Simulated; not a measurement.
**Worked sum: energy of configuration A over configuration B**

We look at the energy of configuration A over configuration B. The value is E(A) − E(B).

A: a slab of ZnO (wurtzite, P6₃mc) cut along (1 0 -1 0), 65 atoms, rectangular cell of 6.56 × 10.59 Å (69.4 Å²), symmetry Pm within 0.02 Å, 10.6 Å thick under 16 Å of vacuum, in-plane vectors held at the crystal's; planes from bottom to top: Zn4O4 × 8 | N, its two faces unlike (dipole correction applied); added, foreign or displaced atoms, above the top plane: N bound to 1 O at 1.35 Å; partly filled levels (a metallic host or states in the gap) with PBE; spin state with PBE: parallel moments, net moment 1.3 μB a cell.

B: a slab of ZnO (wurtzite, P6₃mc) cut along (1 0 -1 0), 65 atoms, rectangular cell of 6.56 × 10.59 Å (69.4 Å²), symmetry Pm within 0.02 Å, 11.2 Å thick under 16 Å of vacuum, in-plane vectors held at the crystal's; planes from bottom to top: Zn4O4 × 8 | N, its two faces unlike (dipole correction applied); added, foreign or displaced atoms, above the top plane: N bound to 1 Zn at 2.00 Å; spin state with PBE: net moment 3.0 μB a cell.

The program with PAW potentials; structures come from PBE relaxations, nuclei static, no net charge. The program runs with its default PAW set. Other levels take these structures. The lattices are those relaxed with PBE, so at other levels the solids can be strained. Larger cells are relaxed from a start prepared with the learned potential CHGNet, on a coarser mesh till forces fall under 0.03 eV/Å, which some starts already meet. A dispersion term (D3(BJ), or D4 for r2SCAN) was computed beside these levels and is taken off wherever the name lacks it. The PAW files were made for PBE and serve at the other functionals too. Space groups of crystals are read within 0.01 Å. Spin states are those reached from the starting moments, not proven ground states. Cell A has symmetry Pm within 0.02 Å and got no random move, so less symmetric positions, which may lie lower, weren't tried. Cell B has symmetry Pm within 0.02 Å and got no random move, so less symmetric positions, which may lie lower, weren't tried.

Total energies of the cells in eV, at zero smearing width. They compare only within one column; the weights balance every element.

```json
[
 {"cell": "A: ZnO(1 0 -1 0) slab with N", "atoms": "65", "weight": "+1", "r2SCAN": "-125009.12737"},
 {"cell": "B: ZnO(1 0 -1 0) slab with N", "atoms": "65", "weight": "−1", "r2SCAN": "-125008.32582"}
]
```

r2SCAN: (-125009.12737) − (-125008.32582) = -0.802 eV.

What follows from the r2SCAN value: With equal degeneracies and no entropy terms, the ratio of A to B in equilibrium is exp(−ΔE/k_BT) with ΔE = -0.802 eV: 3.0×10^13 at 300 K and 1.1×10^4 at 1000 K.
